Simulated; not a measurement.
```xyz
16
Lattice="5.9202 0.0000 0.0000 0.0000 5.9202 0.0000 0.0000 0.0000 11.2332" Properties=species:S:1:pos:R:3 pbc="T T T"
Cd     0.0000     0.0000     0.0000
Cd     2.9601     2.9601     5.6166
Cd     0.0000     2.9601     2.9835
Cd     2.9601     0.0000     8.2497
Ge     0.0000     0.0000     5.6166
Ge     2.9601     2.9601     0.0000
Ge     2.9601     0.0000     2.9010
Ge     0.0000     2.9601     8.3323
P      1.2747     1.4904     6.9595
As     4.3006     4.4273     1.4659
As     4.4273     1.6196     9.7674
P      1.4904     4.6456     4.2737
As     1.6196     1.4929     1.4659
P      4.6456     4.4299     6.9595
P      4.4299     1.2747     4.2737
As     1.4929     4.3006     9.7674
```

These are PBE (plane waves to 420 eV, PAW) values and carry that method's errors. Spin–orbit coupling is left out; PBE gaps are too small against experiment. Its k-point mesh 4×4×2, Fermi–Dirac width 0.01 eV.

### Question
Give the composition and order of this alloy cell, and its volume, bond lengths and gap.

### Answer
A 16-atom cell of CdGe(As,P)2 started in the chalcopyrite structure, site fractions As 0.500, P 0.500, short-range order +0.33 among the nearest mixed sites of the first mixed sublattice (0 is random, a negative value favours unlike neighbours), space group P-4 at the end, an ordered arrangement that its symmetry holds.
The volume per atom is 24.61 Å³. The As–Cd bonds (within 1.22 times the sum of covalent radii) comes out as 2.653 Å on average, from 2.646 to 2.661 (8) and the Cd–P bonds (within 1.22 times the sum of covalent radii) is 2.601 Å on average, from 2.594 to 2.609 (8). The Ge–P bonds (within 1.22 times the sum of covalent radii) is 2.379 Å on average, from 2.377 to 2.381 (8) and the As–Ge bonds (within 1.22 times the sum of covalent radii) is 2.468 Å on average, from 2.467 to 2.469 (8). The PBE gap over the mesh and listed points off it is 0.07 eV.
